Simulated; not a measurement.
Step 2 of the relaxation of C interstitial in polar orthorhombic ZrO2, charge +1: positions (Å) and forces (eV/Å). All values below come from PBE, PAW (plane waves to 420 eV). 2×2×2 shifted k-points, spin-polarised from a moment of 1 μB. The relaxation began from the geometry relaxed at the charge before, with small random moves. Other starts of this defect can end lower.

```
97
Lattice="10.6476 0.0000 0.0000 0.0000 10.1959 0.0000 0.0000 0.0000 10.2564" Properties=species:S:1:pos:R:3:forces:R:3 pbc="T T T"
Zr     0.1393     1.3544     1.3473   -0.0253    0.2573   -0.1202
Zr     2.4658     1.3346     3.8987    0.2196    0.6934    0.3798
Zr     2.7934     3.6929     1.2258   -0.1511    0.0021    0.5897
Zr     5.2408     3.7105     3.9385   -0.6824   -0.1056    0.4589
O      0.6888     0.3586     3.1622    0.0316    0.0931    0.0190
O      1.2075     2.7325     0.0490    0.0949    0.0249    0.0099
O      1.4613     2.7462     2.5772   -0.1454   -0.5015   -0.1246
O      1.9337     0.3685     0.5904   -0.0093   -0.0353    0.0217
O      3.2589     4.8951     3.3217   -1.0235   -0.6516    1.0650
O      3.8787     2.3398     0.0433   -0.0298    0.1370    0.1225
O      4.0913     2.4750     2.6630    0.1888   -0.0158   -0.5405
O      4.5763     4.7735     0.6388   -0.0196   -0.2516   -0.1278
Zr     0.1021     1.2450     6.5054    0.0450    0.2044    0.0861
Zr     2.4994     1.3250     9.0202   -0.0902   -0.0633   -0.0028
Zr     2.8424     3.5632     6.5135    0.4688    0.1823   -1.3509
Zr     5.1606     3.7359     9.0358    0.1551   -0.0166   -0.1819
O      0.7297     0.2963     8.3187    0.1010   -0.1403   -0.0006
O      1.1092     2.4945     5.2434   -0.4020   -0.1310    0.2005
O      1.4393     2.6746     7.7874    0.1131    0.0130   -0.0985
O      1.9437     0.2542     5.7367    0.0209   -0.0360   -0.0412
O      3.3953     4.7401     8.2861   -0.0528   -0.1207   -0.0093
O      3.9428     2.2377     5.2088    0.1459   -0.6494    0.2771
O      4.1318     2.3372     7.7584   -0.1533   -0.0650    0.1038
O      4.6198     4.6457     5.7602    0.6391    0.5680    0.2719
Zr     0.1473     6.4623     1.3203   -0.0230   -0.1767   -0.1428
Zr     2.4562     6.8174     3.7698   -0.0473   -0.7344    0.4554
Zr     2.8448     8.9018     1.2537    0.3063   -0.1434   -0.1393
Zr     5.1892     8.8689     3.9045   -0.0924   -0.0778   -0.0007
O      0.7192     5.5192     3.0880   -0.3195    0.5295   -0.1738
O      1.2152     7.7989     0.0194    0.0461    0.1361   -0.1095
O      1.3718     8.0230     2.5268   -0.1642   -0.1929    0.1140
O      1.9604     5.4269     0.5834   -0.1836    0.0750   -0.1702
O      3.3883     9.8640     3.1539   -0.1261   -0.0060   -0.0367
O      3.8808     7.4752     0.0328    0.0539   -0.0133   -0.0498
O      4.0792     7.4981     2.5795    0.0609    0.1116   -0.0893
O      4.6197     9.8735     0.5732   -0.0111    0.0854    0.0511
Zr     0.0862     6.4982     6.4837    0.1455   -0.1600   -0.2268
Zr     2.5167     6.4305     9.0036   -0.0098    0.1612    0.0907
Zr     2.8508     8.8382     6.4845    0.0521   -0.1837   -0.0547
Zr     5.1832     8.8173     8.9987   -0.0725   -0.0596   -0.0760
O      0.7585     5.3966     8.1872    0.0450   -0.0179   -0.0246
O      1.1804     7.7842     5.1522   -0.1056    0.2060   -0.1234
O      1.4674     7.7764     7.7033   -0.1323    0.0129    0.0779
O      2.0859     5.3557     5.4222    0.2142   -0.5615   -0.9352
O      3.3929     9.8221     8.3083   -0.0488    0.0298   -0.0094
O      3.8585     7.4658     5.1591    0.0202    0.1143    0.0018
O      4.1346     7.4192     7.7333    0.0178    0.0208    0.0663
O      4.6471     9.7841     5.7612    0.0781    0.1796    0.0264
Zr     5.4974     1.3688     1.3428   -0.1587   -0.0046    0.1321
Zr     7.8596     1.3963     3.8936   -0.1255   -0.2286   -0.0475
Zr     8.1673     3.7590     1.3531    0.1274   -0.1002   -0.1173
Zr    10.5728     3.7406     3.9274    0.5765    0.3539   -0.0260
O      6.0189     0.3762     3.1667    0.1063   -0.0883    0.0642
O      6.5244     2.7269     0.0600    0.0227    0.1017    0.0206
O      6.7956     2.7188     2.6116   -0.0257    0.2037    0.1481
O      7.2660     0.3482     0.6047   -0.0710    0.0110   -0.0150
O      8.7211     4.7795     3.1397   -0.0196   -0.0624    0.0690
O      9.1963     2.3703     0.0871   -0.0340    0.0926   -0.1457
O      9.4452     2.3905     2.6271    0.1262   -0.0183    0.2582
O      9.9183     4.7902     0.5574   -0.0108   -0.0685   -0.1197
Zr     5.5242     1.3117     6.4547   -0.1941    0.1384   -0.1264
Zr     7.8285     1.3537     9.0402    0.0472   -0.0368   -0.0428
Zr     8.1662     3.7211     6.4684    0.0298    0.0754    0.0626
Zr    10.4854     3.7535     9.0200    0.0878   -0.1631   -0.0851
O      6.0683     0.3153     8.2778   -0.0105   -0.1206    0.0788
O      6.5725     2.7198     5.1933   -0.0024   -0.0299   -0.1908
O      6.7845     2.7072     7.7455    0.1293    0.0894    0.0613
O      7.2680     0.3140     5.6963    0.0450   -0.0548   -0.1074
O      8.7362     4.7815     8.2513   -0.0275    0.0016    0.0637
O      9.1630     2.3590     5.2245    0.1827    0.0504   -0.2238
O      9.4610     2.3702     7.7812   -0.2446    0.0278    0.0099
O     10.0145     4.7667     5.7095   -0.1043   -0.1027    0.0733
Zr     5.4953     6.4684     1.3051   -0.1901    0.0535    0.0520
Zr     7.8030     6.4384     3.8773    0.0608    0.0282    0.0261
Zr     8.1316     8.8343     1.3243   -0.0154   -0.0039   -0.1110
Zr    10.4204     8.8596     3.8548   -0.0381    0.0671    0.1463
O      5.9729     5.4418     3.1523    0.1023   -0.1651    0.0448
O      6.5414     7.8415     0.0444    0.0457   -0.0511    0.0257
O      6.7390     7.8261     2.6160    0.0959    0.0955   -0.0309
O      7.2536     5.4417     0.5972   -0.0195   -0.0328   -0.0065
O      8.6912     9.8787     3.1342   -0.0799    0.0049    0.0185
O      9.1861     7.4640     0.0432   -0.0796    0.1012   -0.0476
O      9.3889     7.4854     2.5955    0.0648   -0.0686    0.0585
O      9.9156     9.8570     0.5868    0.0222   -0.0692   -0.0376
Zr     5.4842     6.3897     6.4451   -0.2293   -0.1339   -0.0446
Zr     7.8173     6.4267     9.0292   -0.0173    0.1293   -0.0552
Zr     8.1082     8.8181     6.4443   -0.0139   -0.0149    0.0582
Zr    10.4695     8.8286     9.0417    0.0406   -0.0173    0.0420
O      6.0559     5.4093     8.2954   -0.0155   -0.0695    0.0170
O      6.5134     7.7858     5.1817    0.0465    0.0196   -0.0692
O      6.7755     7.7754     7.7313    0.0784    0.1058    0.1244
O      7.2940     5.4023     5.7049   -0.1543   -0.0078   -0.0613
O      8.7247     9.8759     8.2436   -0.0948    0.0292    0.0450
O      9.1598     7.4386     5.1688    0.0113    0.0976    0.0411
O      9.4263     7.4754     7.7381    0.0539   -0.0905   -0.0072
O      9.9015     9.7985     5.6950   -0.0322   -0.0013   -0.0335
C      2.3505     4.3470     4.3518    0.7629    1.2019    0.4809
```

The cell's energy here lies 0.46 eV above the relaxed end, reached after 12 steps.
